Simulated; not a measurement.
A 53-atom cell of W vacancy + Sn on the W site in bcc W, charge 0, off equilibrium (a step of a relaxation). Method: PBE, PAW (plane waves to 420 eV). 4×4×4 shifted k-points, no spin polarisation. The relaxation began from host sites. No random moves were made, so the site's symmetry is held.

```
53
Lattice="9.553 0.000 0.000 0.000 9.553 0.000 0.000 0.000 9.553" Properties=species:S:1:pos:R:3 pbc="T T T"
Sn     1.480     1.480     1.480
W     -0.092    -0.092     3.249
W      1.589     1.589     4.763
W     -0.004    -0.004     6.411
W      1.573     1.573     7.991
W     -0.092     3.249    -0.092
W      1.589     4.763     1.589
W     -0.065     3.240     3.240
W      1.584     4.786     4.786
W     -0.005     3.179     6.375
W      1.591     4.789     7.956
W     -0.004     6.411    -0.004
W      1.573     7.991     1.573
W     -0.005     6.375     3.179
W      1.591     7.956     4.789
W      0.000     6.379     6.379
W      1.557     7.990     7.990
W      3.249    -0.092    -0.092
W      4.763     1.589     1.589
W      3.240    -0.065     3.240
W      4.786     1.584     4.786
W      3.179    -0.005     6.375
W      4.789     1.591     7.956
W      3.240     3.240    -0.065
W      4.786     4.786     1.584
W      3.249     3.249     3.249
W      4.785     4.785     4.785
W      3.176     3.176     6.384
W      4.786     4.786     7.958
W      3.179     6.375    -0.005
W      4.789     7.956     1.591
W      3.176     6.384     3.176
W      4.786     7.958     4.786
W      3.176     6.376     6.376
W      4.782     7.953     7.953
W      6.411    -0.004    -0.004
W      7.991     1.573     1.573
W      6.375    -0.005     3.179
W      7.956     1.591     4.789
W      6.379     0.000     6.379
W      7.990     1.557     7.990
W      6.375     3.179    -0.005
W      7.956     4.789     1.591
W      6.384     3.176     3.176
W      7.958     4.786     4.786
W      6.376     3.176     6.376
W      7.953     4.782     7.953
W      6.379     6.379     0.000
W      7.990     7.990     1.557
W      6.376     6.376     3.176
W      7.953     7.953     4.782
W      6.381     6.381     6.381
W      7.982     7.982     7.982
```

**Question.** Which atoms (counted from 1) feel the largest forces, and how much energy is released by the end of this relaxation?

**Answer.** 
```csv
atom,Fx,Fy,Fz,size (eV/Å)
W2,1.11,1.11,-0.53,1.66
W6,1.11,-0.53,1.11,1.66
W18,-0.53,1.11,1.11,1.66
W26,-0.95,-0.95,-0.95,1.64
```
Relaxation lowers the energy by 0.47 eV.
